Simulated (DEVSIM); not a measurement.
Structure: abrupt In0.49Ga0.51P p-n junction, at 300 K.

Layer 1 from the left is In0.49Ga0.51P, thickness (μm) 1.50, Na (cm⁻³) 1.4e17, τn (s) 9.4e-9, τp (s) 9.4e-9. Layer 2 from the left is In0.49Ga0.51P, thickness (μm) 0.440, Nd (cm⁻³) 2.8e14, τn (s) 9.4e-9, τp (s) 9.4e-9.

Left contact: ohmic. Right contact: ohmic. Voltage is applied to the left contact. Recombination: SRH at mid-gap, radiative. Mobility is μmin + (μ − μmin)/(1 + (N/Nref)^α).

Constants are typed, rounded textbook-type inputs, not results; the design itself was drawn at random and stands for no fabricated device. Values at 300 K.

In0.49Ga0.51P: gap (eV) 1.89, affinity (eV) 4, permittivity 11.8, Nc (cm⁻³) 9e17, Nv (cm⁻³) 1.3e19, μn (cm²/Vs) 1500, μp (cm²/Vs) 80, μn,min 400, μp,min 15, Nref,n 2e16, Nref,p 1.5e17, αn 0.7, αp 0.8, B (cm³/s) 1e-10.

Model (solved in DEVSIM): 1D drift-diffusion, Boltzmann statistics, complete ionisation; no tunnelling, impact ionisation, image-force lowering or self-heating.

Question: What does the simulation give for the dark forward voltage at 100 A/cm², the dark forward voltage at 1 A/cm²?

Answer: dark forward voltage at 100 A/cm² 1.568 V; dark forward voltage at 1 A/cm² 1.346 V.
